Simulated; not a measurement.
Subject: the energy of the reaction as written. Reaction: 1/2 cell B + 1/2 Cl2 (gas) → cell A. The sign is products less reactants.

Cell A: a slab of Co (hcp, P6₃/mmc) cut along (0001), 9 atoms, hexagonal cell of 2.49 Å (5.4 Å²), symmetry P-6m2 within 0.02 Å, 16.4 Å thick under 15 Å of vacuum, in-plane vectors held at the crystal's; planes from bottom to top: Cl | Co × 7 | Cl; added, foreign or displaced atoms, above the top plane and below the bottom plane: two times Cl bound to 3 Co at 2.61 Å; spin state with PBE: parallel moments, net moment 11.6 μB a cell, k-point mesh 21×21×1.
```
CELL_PARAMETERS angstrom
      2.49334     0.00000     0.00000
      1.24667     2.15929     0.00000
      0.00000     0.00000    31.39445
ATOMIC_POSITIONS crystal
  Co 0.00000 0.00000 0.30843
  Co 0.66667 0.66667 0.37123
  Co 0.00000 0.00000 0.43589
  Co 0.66667 0.66667 0.50000
  Co 0.00000 0.00000 0.56411
  Co 0.66667 0.66667 0.62877
  Co 0.00000 0.00000 0.69157
  Cl 0.33333 0.33333 0.76108
  Cl 0.33333 0.33333 0.23892
```

Cell B: a slab of Co (hcp, P6₃/mmc) cut along (0001), 16 atoms, oblique cell of 4.99 × 2.49 Å (10.8 Å²), symmetry Pmm2 within 0.02 Å, 15.9 Å thick under 16 Å of vacuum, in-plane vectors held at the crystal's; planes from bottom to top: Cl | Co2 × 7 | Cl; added, foreign or displaced atoms, above the top plane and below the bottom plane: two times Cl bound to 3 Co at 2.32–2.45 Å; spin state with PBE: parallel moments, net moment 23.0 μB a cell, k-point mesh 11×21×1.
```
CELL_PARAMETERS angstrom
      4.98667     0.00000     0.00000
      1.24667     2.15929     0.00000
      0.00000     0.00000    31.39445
ATOMIC_POSITIONS crystal
  Co 0.99313 0.00686 0.30752
  Co 0.82828 0.67174 0.37121
  Co 0.99312 0.00685 0.43579
  Co 0.82651 0.67349 0.50000
  Co 0.99312 0.00685 0.56421
  Co 0.82828 0.67174 0.62879
  Co 0.99313 0.00686 0.69248
  Co 0.49683 0.00318 0.30929
  Co 0.32737 0.67264 0.37118
  Co 0.49378 0.00619 0.43594
  Co 0.32655 0.67344 0.50000
  Co 0.49378 0.00619 0.56406
  Co 0.32737 0.67264 0.62882
  Co 0.49683 0.00318 0.69071
  Cl 0.20763 0.29241 0.75293
  Cl 0.20763 0.29241 0.24707
```

Reference: an isolated Cl2 molecule (singlet) in a box of 11 × 11 × 14 Å.

Computed with an electronic-structure code (plane waves, PAW), the program's default PAW set, cutoff 420 eV. The structures are at rest with PBE, within the held lattices. Neutral cells; Fermi-Dirac smearing of at most 0.10 eV in the solids, energies taken to zero width. A dispersion term (D3(BJ), or D4 for r2SCAN) was computed beside these levels and is taken off wherever the name lacks it. Space groups of crystals are read within 0.01 Å. Nuclei at rest; no vibrational terms. Cells are local rest points, mostly with their start's symmetry. The d electrons get no Hubbard U. Spin states are those reached from the starting moments, not proven ground states. Values are for these cell sizes. The cells' k-point meshes differ in density, so the last digit is unsettled. Cell A has symmetry P-6m2 within 0.02 Å and got no random move, so less symmetric positions, which may lie lower, weren't tried. Cell B has symmetry Pmm2 within 0.02 Å and got no random move, so less symmetric positions, which may lie lower, weren't tried.

Task: Give the value at the level PBE.

Result: 2.70 eV, for 1/2 cell B + 1/2 Cl2 (gas) → cell A.

The program is a quantum-chemistry and plane-wave code.
